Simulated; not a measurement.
CoGe, pressure series

Base system: CoGe (space group C2/m, No. 12; a = 11.516 Å, b = 3.714 Å, c = 4.864 Å, α = 90.00°, β = 99.58°, γ = 90.00°; non-magnetic; a cell from a computed database, its experimental status unchecked).

Cell and atoms are relaxed at each pressure.

Calculations: PBEsol, spin-orbit coupling left out.

| P (GPa) | V (Å³/atom) |
|---|---|
| 0.30 | 12.799 |
| 0.71 | 12.769 |
| 1.49 | 12.709 |
| 3.00 | 12.600 |
| 4.99 | 12.462 |
| 7.49 | 12.300 |

### Question
Fit a third-order Birch–Murnaghan equation of state.

### Answer
Least squares on P(V) = (3B₀/2)[(V₀/V)^(7/3) − (V₀/V)^(5/3)]·[1 + (3/4)(B₀′ − 4)((V₀/V)^(2/3) − 1)] gives V₀ = 12.82 Å³/atom, B₀ = 165 GPa and B₀′ = 4.2.

Load acts through the strain it causes; cell and atoms are relaxed under it. No phonon test of stability was made. No other phases were tried under pressure. Starting moments died away, wholly or in part, for the base; another magnetic solution may exist. The final runs are not spin-polarised.
